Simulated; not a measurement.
# SiS2: pressure 0.3 GPa

The reference is SiS$_{2}$ (space group Ibam, No. 72; a = 5.803 Å, b = 9.892 Å, c = 5.546 Å; made of chains).

The change: cell and atoms relaxed at a pressure of 0.3 GPa.

All numbers come from plane-wave PAW DFT at the r2SCAN level (unnamed code 500 eV), no spin-orbit coupling. Γ-centred 8×8×8 mesh, Fermi–Dirac width 0.05 eV.

The volume per atom shrinks by 1.04 Å³, from 26.53 Å³ to 25.49 Å³ and the density increases by 0.08 g/cm³ (1.92 g/cm³ → 2.00 g/cm³). The shortest interatomic distance hardly moves (2.134 Å against 2.133 Å) and the enthalpy H = E + PV relative to the base's energy amounts to +0.05 eV/atom. The band gap decreases by 0.06 eV (3.31 eV → 3.25 eV) and the gap stays indirect, with the valence-band maximum on Σ₀–Γ (22 % along) and the conduction-band minimum on the line through Γ along the reciprocal c axis in both cases. The smallest direct gap decreases by 0.065 eV (3.61 eV → 3.54 eV).

Load acts through the strain it causes; cell and atoms are relaxed under it. No phonon test of stability was made. No dispersion term is included, though the crystal is made of layers, chains or molecules, so its spacings can come out too wide.
